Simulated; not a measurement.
Mg2Ge, thickness series

Start from Mg2Ge in the anti-fluorite structure (space group Fm-3m, No. 225; a = 6.421 Å). Axes: x, y, z lie along the cube axes.

Free-standing slabs (3 atom(s) a layer) normal to [111] with 15 Å of vacuum; in-plane cell held at bulk.

The values are results of PBE/PAW, no SOC, not measurements.

Computed cases, in order: 1 layer; 2 layers; 3 layers; 4 layers; 5 layers; 6 layers.

Problem. Between which two neighbouring cases does the gap turn between direct and indirect?

Solution. Between 1 layer (0.61 eV, direct at Γ) and 2 layers (0.69 eV, indirect, Γ → M). The whole series: 1 layer: 0.61 eV, direct at Γ; 2 layers: 0.69 eV, indirect, Γ → M; 3 layers: 0.53 eV, indirect, Γ → M; 4 layers: 0.43 eV, indirect, Γ → M; 5 layers: 0.37 eV, indirect, Γ → M; 6 layers: 0.33 eV, indirect, Γ → M.

Stability against distortions was not tested. Labels are those of the standard path for the cell's own space group.
